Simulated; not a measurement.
**Alloy series in CuI**

The reference is CuI in the zinc blende structure (space group F-43m, No. 216).

```yaml
crystal:
  lattice:
    - [0.00000, 3.01043, 3.01043]
    - [3.01043, 0.00000, 3.01043]
    - [3.01043, 3.01043, 0.00000]
  atoms:
    - { symbol: I, position: [0.75000, 0.75000, 0.75000] }
    - { symbol: Cu, position: [0.00000, 0.00000, 0.00000] }
```

The other end (x = 1) is CuCl in the zinc blende structure (space group F-43m, No. 216): 19.22 Å³/atom, gap 0.96 eV.

Cl replaces a fraction x of I; each row is one arrangement (x, atoms in the cell, starting space group or random), fully relaxed.

Computed with r2SCAN, PAW, 500 eV (scalar-relativistic without spin-orbit coupling), earlier PAW set.

Notes on the quantities. bowing parameter b of this ordering: Eg = [1−x] Eg[0] + x Eg[1] − b x [1−x].

| case | electron mass | bowing parameter b of this ordering |
|---|---|---|
| base | 0.18 mₑ (at Γ) | – |
| x(Cl) = 0.25, 8 atoms, P-43m | 0.21 mₑ (at Γ) | 0.8 eV |
| x(Cl) = 0.5, 4 atoms, R3m | 0.23 mₑ along c, 0.26 mₑ across (at Γ) | 1.7 eV |
| x(Cl) = 0.75, 8 atoms, Amm2 | 0.27 mₑ along a, 0.25 mₑ along b, 0.26 mₑ along c (at Γ) | 1.2 eV |
| x(Cl) = 0.75, 8 atoms, Pmm2 | 0.24 mₑ along a, 0.25 mₑ along b, 0.25 mₑ along c (at Γ) | 0.5 eV |

Each cell is one ordered arrangement of few atoms, which overstates ordering effects compared with a random alloy. Spin-orbit coupling, missing from the scalar runs, can matter with I. Effective masses come from finite differences of ±0.01 Å⁻¹. Whether these cells are dynamically stable was not tested. No Hubbard U is applied. All final runs are without spin polarisation.
